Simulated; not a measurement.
We consider cubic perovskite CsHgCl3, described by PBE-D3(BJ) (plane waves, PAW).

Numerical settings: plane-wave cutoff 500 eV, scalar-relativistic PAW data made under PBE.

Computed at the level's own relaxed cell.

### Question
Estimate the volume per atom and equilibrium lattice constant a that the calculation returns.

### Answer

* **volume per atom**: 30.30 Å³/atom
* **equilibrium lattice constant a**: 5.331 Å

Measured, for comparison: equilibrium volume per atom 31.67 Å³/atom (temperature not stated, not corrected to a static lattice; as tabulated in Moreira and Dias (2007), arXiv:cond-mat/0703451). Computed (rounded) less measured: equilibrium volume per atom -4.3 %.

Note: the relaxation could not lower the start's symmetry, so the cell can be a saddle point above a distorted one; the volume lies 6 % below that of the published cell.

Spin–orbit coupling is not included; it can shift volumes and moduli of such heavy elements.

The program is a quantum-chemistry and plane-wave code.
